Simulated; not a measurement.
Rutile CoF2: collinear magnetic orders (afm, fm, nm) were started and relaxed (plane waves, PAW, no spin–orbit coupling) with LDA; PBEsol; r²SCAN.

Q: Which order lies lowest at each level, and by how much?

A: Energies above the lowest order that was run (meV/atom):

```json
[
 {"level": "LDA", "afm": "0.0", "fm": "6.1", "nm": "144.8", "lowest": "afm"},
 {"level": "PBEsol", "afm": "0.0", "fm": "2.5", "nm": "244.9", "lowest": "afm"},
 {"level": "r²SCAN", "afm": "0.0", "fm": "5.6", "nm": "–", "lowest": "afm"}
]
```

A dash marks an order that was not run or did not survive the relaxation; orders outside this list were not searched, and differences under about 1 meV/atom are too close to call. With LDA, afm and fm both come out without a gap and relax to quite different cells (c = 2.80 Å for afm, 3.05 Å for fm), so their 6.1 meV/atom mixes a change of structure with the change of magnetic order.

The program is a code for electronic structure.
